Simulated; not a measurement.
**Fluorite HgF2**

The numbers are results of r²SCAN0 (PAW), not measurements.

Numerical settings: plane-wave cutoff 520 eV, 8×8×8 k mesh, Fermi–Dirac smearing 0.01 eV, scalar-relativistic PAW data made under PBE.

Cell: measured lattice: a = 5.5400 Å, b = 5.5400 Å, c = 5.5400 Å, α = 90.00°, β = 90.00°, γ = 90.00°.

| Property | Value |
|---|---|
| band gap | 4.03 eV (on the SCF k mesh) |

Note: cell and atoms aren't relaxed at this level (pressure -1.8 GPa).

Spin–orbit coupling is not included.

Cost on a shared machine: very roughly 2.2 core-minutes.
